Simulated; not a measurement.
Starting geometry of a relaxation of a model of amorphous Si24O18C12N12H6, as a machine-learned potential (CHGNet) left it. It is a model cell: composition and starting density were chosen by hand, and all elements were melted together.

```
C2HN2O3Si4
1.0
    9.81276     0.00000     0.00000
    0.00000     9.81276     0.00000
    0.00000     0.00000     9.81276
Si O C N H
24 18 12 12 6
Direct
  0.38465   0.03555   0.27596
  0.16079   0.00601   0.03949
  0.36543   0.23612   0.96595
  0.74687   0.68196   0.16190
  0.63966   0.20379   0.82581
  0.82752   0.57289   0.74198
  0.73879   0.30523   0.56226
  0.14272   0.17479   0.77888
  0.24603   0.56537   0.34411
  0.92836   0.11537   0.36898
  0.36492   0.30332   0.58398
  0.49917   0.30783   0.15612
  0.48324   0.74172   0.29404
  0.99041   0.46371   0.18793
  0.13659   0.43655   0.90711
  0.20939   0.73733   0.85869
  0.44103   0.52546   0.95389
  0.66049   0.69027   0.83530
  0.55005   0.52964   0.40567
  0.85953   0.99688   0.93427
  0.20044   0.04027   0.51937
  0.73580   0.10855   0.13385
  0.05440   0.70385   0.55342
  0.84100   0.89413   0.40542
  0.47800   0.17209   0.85400
  0.08699   0.33133   0.78193
  0.24759   0.00307   0.17827
  0.97755   0.80123   0.44352
  0.16295   0.85648   0.96558
  0.66997   0.18076   0.65697
  0.85802   0.24138   0.46636
  0.66014   0.42002   0.46770
  0.31880   0.70409   0.28320
  0.14936   0.59475   0.47503
  0.24481   0.17838   0.62950
  0.65926   0.24962   0.17636
  0.53468   0.69213   0.45335
  0.09123   0.11089   0.41738
  0.88613   0.59411   0.19003
  0.11617   0.60008   0.87985
  0.14653   0.51119   0.22127
  0.93757   0.61711   0.62973
  0.66364   0.39338   0.81149
  0.52439   0.91444   0.23705
  0.05299   0.01462   0.73569
  0.40261   0.22039   0.29064
  0.14042   0.93388   0.65432
  0.66176   0.93837   0.20927
  0.37917   0.45131   0.40086
  0.58437   0.58928   0.21924
  0.91839   0.10261   0.17770
  0.51585   0.49721   0.12434
  0.36971   0.30370   0.40177
  0.17824   0.79011   0.67484
  0.73471   0.73257   0.99470
  0.31005   0.40497   0.92923
  0.98685   0.04190   0.06873
  0.37223   0.68089   0.89774
  0.21990   0.13661   0.93316
  0.76186   0.83617   0.25111
  0.01696   0.39436   0.02979
  0.93670   0.97641   0.78483
  0.73370   0.11354   0.94891
  0.58578   0.50619   0.84388
  0.76966   0.41028   0.71283
  0.33676   0.97833   0.43648
  0.27883   0.76960   0.62673
  0.44659   0.75437   0.88793
  0.74013   0.88369   0.51672
  0.41381   0.94320   0.49664
  0.93532   0.34493   0.98960
  0.78639   0.83008   0.98149
```

These are PBE, scalar-relativistic without spin-orbit coupling (plane waves to 420 eV, PAW) values and carry that method's errors. Sampling: the zone centre alone; Fermi-Dirac width 0.02 eV; no spin polarisation. The cell is held.

Bonds are counted up to Si-Si 2.60 Å, Si-O 2.08 Å, Si-C 2.19 Å, Si-N 2.08 Å, Si-H 1.70 Å, O-O 1.58 Å, O-C 1.70 Å, O-N 1.64 Å, O-H 1.16 Å, C-C 1.78 Å, C-N 1.74 Å, C-H 1.32 Å, N-N 1.70 Å, N-H 1.28 Å, H-H 0.90 Å. Two cations that share two anions don't count as bonded, nor two that share one unless they lie closer than Si-Si 2.38 Å, Si-C 2.00 Å, C-C 1.63 Å.

Q: What does the relaxation do?

A: The energy falls by 52 meV/atom in 16 steps, and the largest force component goes from 2.53 to 0.017 eV/Å. Self-consistency was reached. Stress components of up to 3.6 GPa stay. Mean coordination at one set of cut-offs (metal atoms count anions alone where O, N, F or Cl are present): Si 3.75 to 3.79, O 2.06 to 2.06, C 3.17 to 3.25, N 2.92 to 2.92, H 1.00 to 1.00. A later run seeded with moments lost them.

Q: Which 6 atoms move most, and how (Å, apart from the cell's own change and a common shift)?

A: 
```
atom     dx     dy     dz
----  -----  -----  -----
H72   -0.70  -0.02   0.29
C51   -0.04   0.67   0.09
Si20   0.25   0.62  -0.02
H71    0.50  -0.43  -0.07
H68   -0.22   0.19   0.58
O41   -0.20  -0.41   0.29
```
